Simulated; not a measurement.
```xyz
96
Lattice="23.536 0.000 0.000 11.768 14.246 -1.132 0.000 0.000 2.265" Properties=species:S:1:pos:R:3 pbc="T T T"
Be    -0.051     0.002     0.289
Be    24.881     1.774     0.290
Be     1.911     0.002     1.422
Be     3.306     1.774     1.423
Be     3.872     0.002     0.290
Be     5.267     1.774     0.291
Be     5.833     0.002     1.423
Be     7.229     1.774     1.424
Be     4.029     3.543     0.290
Be     5.420     5.308     0.291
Be     5.991     3.543     1.423
Be     7.382     5.308     1.424
Be     7.795     0.002     0.291
Be     9.190     1.774     0.292
Be     9.756     0.002     1.423
Be    11.151     1.774     1.424
Be     7.952     3.543     0.291
Be     9.343     5.308     0.292
Be     9.913     3.543     1.424
Be    11.304     5.308     1.425
Be     8.116     7.099     0.291
Be     8.869     8.923    -0.844
Be    10.077     7.099     1.424
Be    10.830     8.923     0.289
Be    11.717     0.002     0.291
Be    13.113     1.774     0.292
Be    13.679     0.002     1.423
Be    15.074     1.774     1.424
Be    11.875     3.543     0.292
Be    13.266     5.308     0.293
Be    13.836     3.543     1.424
Be    15.227     5.308     1.425
Be    12.038     7.099     0.292
Be    12.792     8.923    -0.842
Be    14.000     7.099     1.425
Be    14.753     8.923     0.291
Be    11.564    10.714    -0.844
Be    12.955    12.479    -0.842
Be    13.526    10.714     0.289
Be    14.917    12.479     0.290
Be    15.640     0.002     0.290
Be    17.035     1.774     0.291
Be    17.601     0.002     1.422
Be    18.997     1.774     1.423
Be    15.797     3.543     0.291
Be    17.188     5.308     0.292
Be    17.759     3.543     1.423
Be    19.150     5.308     1.424
Be    15.961     7.099     0.292
Be    16.714     8.923    -0.841
Be    17.922     7.099     1.424
Be    18.676     8.922     0.292
Be    15.487    10.714    -0.843
Be    16.878    12.479    -0.841
Be    17.449    10.714     0.290
Be    18.840    12.479     0.291
Be    19.563     0.002     0.289
Be    20.958     1.774     0.290
Be    21.524     0.002     1.422
Be    22.919     1.774     1.422
Be    19.720     3.543     0.290
Be    21.111     5.308     0.291
Be    21.681     3.543     1.422
Be    23.072     5.308     1.423
Be    19.884     7.099     0.291
Be    20.637     8.923    -0.841
Be    21.845     7.099     1.423
Be    22.598     8.922     0.291
Be    19.410    10.714    -0.842
Be    20.801    12.479    -0.841
Be    21.371    10.714     0.291
Be    22.762    12.479     0.291
Be    23.643     3.543     0.289
Be    25.034     5.308     0.290
Be    25.604     3.543     1.422
Be    26.995     5.308     1.423
Be    23.806     7.099     0.290
Be    24.560     8.923    -0.843
Be    25.768     7.099     1.422
Be    26.521     8.923     0.289
Be    23.333    10.714    -0.842
Be    24.724    12.479    -0.841
Be    25.294    10.714     0.290
Be    26.685    12.479     0.290
Be    27.729     7.099     0.289
Be    28.483     8.923    -0.844
Be     6.154     7.099     1.422
Be    30.444     8.922     0.289
Be    27.255    10.714    -0.843
Be    28.646    12.479    -0.842
Be    29.217    10.714     0.289
Be    30.608    12.479     0.289
Be    31.178    10.714    -0.844
Be    32.569    12.479    -0.843
Be     9.603    10.714     0.288
Be    10.994    12.479     0.289
```

Relaxed with PBE run with an electronic-structure code.

### Question
Which line defects does this cell hold, and where do they run?

### Answer
Be (hcp), 1/3<11-20> screw dipole: two lines along the third cell vector, Burgers vector (0.00, 0.00, 2.26) Å and its opposite, glide plane basal, near (x, y) = (26, 8) Å and (19, 8) Å.
